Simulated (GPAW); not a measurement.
# Input and output of a self-consistent single point for AlGa₃N₄ (Pm, 8 atoms in the cell) (GPAW)

Method: LDA (Perdew-Wang 92), GPAW PAW datasets LDA (gpaw-data 1.0.1) (plane waves; GPAW).

The input file:

```python
from ase import Atoms
from ase.dft.kpoints import monkhorst_pack
from ase.units import GPa
from gpaw import GPAW, PW, FermiDirac

atoms = Atoms(['Al', 'Ga', 'Ga', 'Ga', 'N', 'N', 'N', 'N'],
              cell=[[5.145590, 0.000000, 0.000000],
                    [0.000000, 3.167080, 0.000000],
                    [-0.003713, 0.000000, 5.483649]],
              scaled_positions=[[0.000500, 0.500000, 0.667300],
                                [0.499140, 0.500000, 0.335150],
                                [0.499130, 0.000000, 0.831330],
                                [0.999910, 0.000000, 0.166240],
                                [0.119240, 0.500000, 0.341300],
                                [0.116830, 0.000000, 0.825260],
                                [0.620250, 0.000000, 0.166150],
                                [0.632600, 0.500000, 0.667270]],
              pbc=True)

calc = GPAW(mode=PW(900),
            xc='LDA',
            kpts=monkhorst_pack((3, 5, 3)) + [0.5 / 3, 0.5 / 5, 0.5 / 3],
            occupations=FermiDirac(0.0),
            nbands=-4,
            convergence={'density': 1e-05, 'energy': 1e-05, 'bands': -2},
            symmetry={'symmorphic': False, 'tolerance': 0.0005},
            maxiter=150)

atoms.calc = calc

energy = atoms.get_potential_energy()
print('Energy (eV):', round(energy, 6))
forces = atoms.get_forces()
print('Forces (eV/Ang):')
print(forces.round(5))
stress = atoms.get_stress()
print('Stress (GPa, Voigt):', (stress / GPa).round(4))
```

Output (repeated stretches shortened):

```
Input parameters:
  convergence: {bands: -2,
                density: 1e-05,
                energy: 1e-05}
  kpts: [[-0.16666667 -0.3        -0.16666667],
         [-0.16666667 -0.3         0.16666667],
         [-0.16666667 -0.3         0.5       ],
         ...,
         [ 0.5         0.5        -0.16666667],
         [ 0.5         0.5         0.16666667],
         [ 0.5         0.5         0.5       ]]
  maxiter: 150
  mode: {ecut: 900.0000000000001,
         name: pw}
  nbands: -4
  occupations: {fixmagmom: False,
                name: fermi-dirac,
                width: 0.0}
  symmetry: {symmorphic: False,
             tolerance: 0.0005}

species:
  Al:
    name: Aluminium
    Z: 13.0
    valence: 3
    core: 10
    charge: 0.0
    file: Al.LDA.gz

    # Using partial waves for Al as LCAO basis

  Ga:
    name: Gallium
    Z: 31.0
    valence: 3
    core: 28
    charge: 0.0
    file: Ga.LDA.gz

    # Using partial waves for Ga as LCAO basis

  N:
    name: Nitrogen
    Z: 7.0
    valence: 5
    core: 2
    charge: 0.0
    file: N.LDA.gz

    # Using partial waves for N as LCAO basis

Reference energy: -170886.087390  # eV

Spin-paired calculation

Convergence criteria:
 Maximum [total energy] change in last 3 cyles: 1e-05 eV / valence electron
 Maximum integral of absolute [dens]ity change: 1e-05 electrons / valence electron
 Maximum integral of absolute [eigenst]ate change: 4e-08 eV^2 / valence electron
 Maximum number of scf [iter]ations: 150

Symmetries present (total): 2
Symmetries with fractional translations: 0
45 k-points: 3 x 5 x 3 Monkhorst-Pack grid + [1/6,1/10,1/6]
15 k-points in the irreducible part of the Brillouin zone
       k-points in crystal coordinates                weights
   0:     0.16666667    0.10000000   -0.16666667          4/45
   1:     0.16666667    0.10000000    0.16666667          4/45
   2:     0.16666667    0.10000000    0.50000000          4/45
   [... 7 lines left out ...]
          ...
  14:     0.50000000    0.50000000    0.50000000          1/45

Wave functions: Plane wave expansion
  Cutoff energy: 900.000 eV
  Number of coefficients (min, max): 5444, 5489
  Pulay-stress correction: 0.000000 eV/Ang^3 (de/decut=0.000000)

Occupation numbers: # Zero width

Eigensolver

Densities:
  Coarse grid: 36*24*40 grid
  Fine grid: 72*48*80 grid
  Total Charge: 0.000000

Density mixing:
  Method: separate
  Backend: pulay
  Linear mixing parameter: 0.05
  old densities: 5
  Damping of long wavelength oscillations: 50

Hamiltonian:
  XC and Coulomb potentials evaluated on a 72*48*80 grid
  External potential:
    NoExternalPotential

Number of atoms: 8
Number of atomic orbitals: 32
Number of bands in calculation: 20
Number of valence electrons: 32
Bands to converge: 18

Density initialized from atomic densities
  20 bands from LCAO basis set

Atomic positions and initial magnetic moments

Positions:
   0 Al     0.000095    1.583540    3.659239    ( 0.0000,  0.0000,  0.0000)
   1 Ga     2.567125    1.583540    1.837845    ( 0.0000,  0.0000,  0.0000)
   2 Ga     2.565232    0.000000    4.558722    ( 0.0000,  0.0000,  0.0000)
   3 Ga     5.144510    0.000000    0.911602    ( 0.0000,  0.0000,  0.0000)
   4 N      0.612293    1.583540    1.871569    ( 0.0000,  0.0000,  0.0000)
   5 N      0.598095    0.000000    4.525436    ( 0.0000,  0.0000,  0.0000)
   6 N      3.190935    0.000000    0.911108    ( 0.0000,  0.0000,  0.0000)
   7 N      3.252623    1.583540    3.659074    ( 0.0000,  0.0000,  0.0000)

Unit cell:
           periodic     x           y           z      points  spacing
  1. axis:    yes    5.145590    0.000000    0.000000    36     0.1429
  2. axis:    yes    0.000000    3.167080    0.000000    24     0.1320
  3. axis:    yes   -0.003713    0.000000    5.483649    40     0.1371

  Lengths:   5.145590   3.167080   5.483650
  Angles:   90.000000  90.038795  90.000000

Effective grid spacing dv^(1/3) = 0.1373

     iter     time        total  log10-change:
                         energy   eigst   dens
iter:   1 --:--:--   -65.794912   +0.08
iter:   2 --:--:--   -63.803694   -0.73  -0.56
iter:   3 --:--:--   -58.218426   +0.04  -0.61
iter:   4 --:--:--   -58.362200   -1.21  -1.07
iter:   5 --:--:--   -59.092276   -0.95  -1.09
iter:   6 --:--:--   -58.201248   -0.54  -1.12
   [... 2 lines left out ...]
iter:   9 --:--:--   -58.135108   -2.78  -2.21
iter:  10 --:--:--   -58.142444   -2.89  -2.35
iter:  11 --:--:--   -58.133116   -2.39  -2.13
iter:  12 --:--:--   -58.132048   -3.56  -2.73
iter:  13 --:--:--   -58.132345   -3.53  -3.02
iter:  14 --:--:--   -58.132142c  -4.22  -2.94
iter:  15 --:--:--   -58.131952   -4.25  -3.01
iter:  16 --:--:--   -58.131938c  -4.69  -3.24
iter:  17 --:--:--   -58.132034c  -4.28  -3.31
iter:  18 --:--:--   -58.131927c  -4.62  -3.25
iter:  19 --:--:--   -58.131932c  -5.02  -3.45
iter:  20 --:--:--   -58.131927c  -5.61  -3.49
iter:  21 --:--:--   -58.131927c  -5.93  -3.62
   [... 2 lines left out ...]
iter:  24 --:--:--   -58.131924c  -6.54  -3.73
iter:  25 --:--:--   -58.131923c  -5.91  -3.78
iter:  26 --:--:--   -58.131922c  -6.64  -4.22
iter:  27 --:--:--   -58.131922c  -6.80  -4.41
iter:  28 --:--:--   -58.131922c  -7.12  -4.29
iter:  29 --:--:--   -58.131922c  -7.91c -4.95
iter:  30 --:--:--   -58.131922c  -7.99c -5.03c

Converged after 30 iterations.

Dipole moment: (-3.315442, -0.000000, -0.189435) |e|*Ang

Energy contributions relative to reference atoms: (reference = -170886.087390)

Kinetic:       +119.464348
Potential:     -105.694748
External:        +0.000000
XC:             -72.518266
Entropy (-ST):   +0.000000
Local:           +0.616744
SIC:             +0.000000
--------------------------
Free energy:    -58.131922
Extrapolated:   -58.131922

Showing only first 2 kpts
 Kpt  Band  Eigenvalues  Occupancy
  0    14      5.66591    2.00000
  0    15      5.78983    2.00000
  0    16      9.82175    0.00000
  0    17     11.16535    0.00000

  1    14      5.64692    2.00000
  1    15      5.80050    2.00000
  1    16      9.80254    0.00000
  1    17     11.21953    0.00000

Fermi level: 7.80152

Gap: 4.002 eV
Transition (v -> c):
  (s=0, k=1, n=15, [0.17, 0.10, 0.17]) -> (s=0, k=1, n=16, [0.17, 0.10, 0.17])
No difference between direct/indirect transitions
Energy (eV): -58.131922

Forces in eV/Ang:
  0 Al    0.00657    0.00000    0.01009
  1 Ga   -0.02060    0.00000    0.01435
  2 Ga   -0.04763    0.00000   -0.01855
  3 Ga    0.02198    0.00000   -0.04074
  4 N    -0.07673    0.00000    0.19909
  5 N    -0.11717    0.00000   -0.16498
  6 N     0.01977    0.00000   -0.00872
  7 N     0.21425    0.00000    0.00916

Stress tensor:
    -0.002765     0.000000    -0.000203
     0.000000    -0.004333     0.000000
    -0.000203     0.000000    -0.004809
Stress (GPa, Voigt): [-0.443  -0.6942 -0.7706  0.     -0.0326  0.    ]
```

The run converged in 30 iterations. GPAW prints stress with tension positive.

The printed gap of 4.002 eV is only the smallest one on the k-points of this coarse, shifted mesh. The mesh leaves out Γ, where wurtzite-type GaN and AlN have their direct gap, so the LDA gap of this cell is well below the printed value. The Ga dataset keeps the 3d electrons in the core.

The starting cell comes from a database of computed structures (which also holds hypothetical and non-ambient phases and stackings), without a prior relaxation at this level.

Cost on one core of a shared machine: roughly 40 s.
